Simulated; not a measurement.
monolayer 1H MoSe2 under biaxial strain, atoms relaxed at each strain; no spin-orbit coupling. The unstrained cell has an area of 9.545 Å². With ΔE the energy over the unstrained sheet and ε the strain as a fraction, ΔE/ε² = A·(C11 + C12) + c·ε for a hexagonal sheet at rest.

Method: PBE (plane waves to 420 eV, PAW).

```csv
run,strain (%),ΔE/ε² (eV a cell)
-4 %,-4,87.0
-2 %,-2,?
+2 %,2,77.0
+4 %,4,74.1
+6 %,6,71.4
```

Problem. Fit a straight line y = a·x + b by least squares to the 4 complete rows (x: strain (%); y: ΔE/ε² (eV a cell)).

Solution. the means are x̄ = 2.00 and ȳ = 77.375; Σ(x − x̄)² = 56.000 and Σ(x − x̄)(y − ȳ) = -88.200, so a = -1.575 and b = ȳ − a·x̄ = 80.53. The largest residual is 0.38. The intercept gives the biaxial modulus C11 + C12 = b/A = 135 N/m (1 eV/Å² = 16.02 N/m); the slope is the softening under tension.

Problem. What does the line predict for the withheld row, -2 %, and what did the calculation give?

Solution. the line gives 83.7; the calculation gave 83.4, a miss of -0.3, of the size of the fitted rows' scatter and rounding.
